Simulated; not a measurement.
Step 1 of the relaxation of Al vacancy in Al3Ti (I4/mmm), charge 0: positions (Å) and forces (eV/Å). Level of theory: PBE, PAW (plane waves to 420 eV). 3×3×4 shifted k-points, no spin polarisation. The relaxation began from host sites. No random moves were made, so the site's symmetry is held.

```
63
Lattice="7.6916 7.6916 0.0000 -7.6916 7.6916 0.0000 0.0000 0.0000 8.6212" Properties=species:S:1:pos:R:3:forces:R:3 pbc="T T T"
Ti     0.0000     0.0000     0.0000    0.0000    0.0000    0.0000
Ti    -1.9229     1.9229     4.3106   -0.0013    0.0013    0.0000
Ti     1.9229     1.9229     4.3106    0.0013    0.0013    0.0000
Ti     0.0000     3.8458     0.0000    0.0000    0.0182    0.0000
Al    -1.9229     1.9229     0.0000    0.0288   -0.0288    0.0000
Al     0.0000     1.9229     2.1553    0.0000   -0.1020    0.1318
Al     0.0000     1.9229     6.4659    0.0000   -0.1020   -0.1318
Al    -1.9229     3.8458     2.1553   -0.0115    0.0176   -0.0009
Al    -1.9229     3.8458     6.4659   -0.0115    0.0176    0.0009
Al     1.9229     1.9229     0.0000   -0.0288   -0.0288    0.0000
Al     0.0000     3.8458     4.3106    0.0000   -0.2304    0.0000
Al     1.9229     3.8458     2.1553    0.0115    0.0176   -0.0009
Al     1.9229     3.8458     6.4659    0.0115    0.0176    0.0009
Al     0.0000     5.7687     2.1553    0.0000    0.0238   -0.0482
Al     0.0000     5.7687     6.4659    0.0000    0.0238    0.0482
Ti    -3.8458     3.8458     0.0000    0.0000    0.0000    0.0000
Ti    -5.7687     5.7687     4.3106    0.0013   -0.0013    0.0000
Ti    -1.9229     5.7687     4.3106   -0.0473   -0.0473    0.0000
Ti    -3.8458     7.6916     0.0000    0.0182    0.0000    0.0000
Al    -3.8458     3.8458     4.3106    0.0000    0.0000    0.0000
Al    -5.7687     5.7687     0.0000   -0.0288    0.0288    0.0000
Al    -3.8458     5.7687     2.1553    0.0176   -0.0115   -0.0009
Al    -3.8458     5.7687     6.4659    0.0176   -0.0115    0.0009
Al    -5.7687     7.6916     2.1553   -0.1020    0.0000    0.1318
Al    -5.7687     7.6916     6.4659   -0.1020    0.0000   -0.1318
Al    -1.9229     5.7687     0.0000   -0.0014   -0.0014    0.0000
Al    -3.8458     7.6916     4.3106   -0.2304    0.0000    0.0000
Al    -1.9229     7.6916     2.1553    0.0238    0.0000   -0.0482
Al    -1.9229     7.6916     6.4659    0.0238    0.0000    0.0482
Al    -3.8458     9.6145     2.1553    0.0176    0.0115   -0.0009
Al    -3.8458     9.6145     6.4659    0.0176    0.0115    0.0009
Ti     3.8458     3.8458     0.0000    0.0000    0.0000    0.0000
Ti     1.9229     5.7687     4.3106    0.0473   -0.0473    0.0000
Ti     5.7687     5.7687     4.3106   -0.0013   -0.0013    0.0000
Ti     3.8458     7.6916     0.0000   -0.0182    0.0000    0.0000
Al     3.8458     3.8458     4.3106    0.0000    0.0000    0.0000
Al     1.9229     5.7687     0.0000    0.0014   -0.0014    0.0000
Al     3.8458     5.7687     2.1553   -0.0176   -0.0115   -0.0009
Al     3.8458     5.7687     6.4659   -0.0176   -0.0115    0.0009
Al     1.9229     7.6916     2.1553   -0.0238    0.0000   -0.0482
Al     1.9229     7.6916     6.4659   -0.0238    0.0000    0.0482
Al     5.7687     5.7687     0.0000    0.0288    0.0288    0.0000
Al     3.8458     7.6916     4.3106    0.2304    0.0000    0.0000
Al     5.7687     7.6916     2.1553    0.1020    0.0000    0.1318
Al     5.7687     7.6916     6.4659    0.1020    0.0000   -0.1318
Al     3.8458     9.6145     2.1553   -0.0176    0.0115   -0.0009
Al     3.8458     9.6145     6.4659   -0.0176    0.0115    0.0009
Ti     0.0000     7.6916     0.0000    0.0000    0.0000    0.0000
Ti    -1.9229     9.6145     4.3106   -0.0473    0.0473    0.0000
Ti     1.9229     9.6145     4.3106    0.0473    0.0473    0.0000
Ti     0.0000    11.5375     0.0000    0.0000   -0.0182    0.0000
Al     0.0000     7.6916     4.3106    0.0000    0.0000    0.0000
Al    -1.9229     9.6145     0.0000   -0.0014    0.0014    0.0000
Al     0.0000     9.6145     2.1553    0.0000   -0.0238   -0.0482
Al     0.0000     9.6145     6.4659    0.0000   -0.0238    0.0482
Al    -1.9229    11.5375     2.1553   -0.0115   -0.0176   -0.0009
Al    -1.9229    11.5375     6.4659   -0.0115   -0.0176    0.0009
Al     1.9229     9.6145     0.0000    0.0014    0.0014    0.0000
Al     0.0000    11.5375     4.3106    0.0000    0.2304    0.0000
Al     1.9229    11.5375     2.1553    0.0115   -0.0176   -0.0009
Al     1.9229    11.5375     6.4659    0.0115   -0.0176    0.0009
Al     0.0000    13.4604     2.1553    0.0000    0.1020    0.1318
Al     0.0000    13.4604     6.4659    0.0000    0.1020   -0.1318
```

The cell's energy here lies 0.035 eV above the relaxed end, reached after 4 steps.
